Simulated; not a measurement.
The reference is SrCl2 in the fluorite structure (space group Fm-3m, No. 225; a = 6.908 Å). Axes: x, y, z lie along the cube axes.

Computed with plane-wave PAW DFT at the PBEsol level (unnamed code 420 eV), spin-orbit coupling left out.

Modification: the cell is compressed by 1.50 % along z with no lateral relaxation; the atoms relax in the strained cell.

Predict the stress tensor and what it implies for the stiffness.

Stress of the strained cell less that of the base (GPa, compression positive):
```
   0.33    0.00    0.00
   0.00    0.33    0.00
   0.00    0.00    1.14
```

Then −Δσ_ii/ε with ε = -0.0150 gives secant stiffness values (nonlinear terms included at this strain): C33 ≈ 76 GPa, C13 ≈ 22 GPa and C23 ≈ 22 GPa.

Stability against distortions was not tested.
